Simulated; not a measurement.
Base system: Mg$_{2}$Ge in the anti-fluorite structure (space group Fm-3m, No. 225; a = 6.367 Å).

The values are results of r2SCAN, without spin-orbit coupling, not measurements.

Base values:

```
Item                                                Value
-----------------------------  --------------------------
Width of the top valence band                     2.76 eV
Hole mass                      0.11, 0.34, 0.34 mₑ (at Γ)
Band gap                                          0.44 eV
```

Modification: Si takes the place of Ge on all its sites; the structure is relaxed again.

Tabulated Pauling electronegativity and covalent radius: Ge 2.01, 1.20 Å; Si 1.90, 1.11 Å.

Question: What does the calculation give for the width of the top valence band, hole mass and band gap after the change?

Answer: The width of the top valence band drops by 0.025 eV, from 2.76 eV to 2.74 eV; the hole mass (degenerate bands, along [100]) goes from 0.11, 0.34, 0.34 mₑ (at Γ) to 0.17, 0.34, 0.34 mₑ (at Γ); the band gap hardly moves (0.44 eV against 0.45 eV).

Masses are band curvatures over ±0.01 Å⁻¹ around the edge. Whether these cells are dynamically stable was not tested.
